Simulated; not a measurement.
A computed series for PbTiO3: response to strain

The parent structure is PbTiO$_{3}$ in the cubic perovskite structure (space group Pm-3m, No. 221; a = 3.9665 Å).

Strains are applied to the cell and any free atomic positions relax.

Computed with PBE (PAW; 420 eV plane waves; no spin-orbit coupling), earlier PAW set.

Computed cases, in order: isotropic strain −1.05 %; isotropic strain −0.68 %; the unstrained base; isotropic strain +0.43 %; isotropic strain +1.20 %.

Question: Between which two neighbouring cases does the gap turn between direct and indirect?

Answer: Between isotropic strain −1.05 % (1.63 eV, direct at X) and isotropic strain −0.68 % (1.64 eV, indirect, X → Γ). The whole series: isotropic strain −1.05 %: 1.63 eV, direct at X; isotropic strain −0.68 %: 1.64 eV, indirect, X → Γ; the unstrained base: 1.66 eV, indirect, X → Γ; isotropic strain +0.43 %: 1.68 eV, indirect, X → Γ; isotropic strain +1.20 %: 1.69 eV, indirect, X → Γ.

Spin-orbit coupling, missing from the scalar runs, can matter with Pb. Whether these cells are dynamically stable was not tested. The final runs are not spin-polarised. Many cubic perovskites are stable only at high temperature; tilts and polar distortions were not tested. This is not the structure that PbTiO3 has at room temperature and ambient pressure.
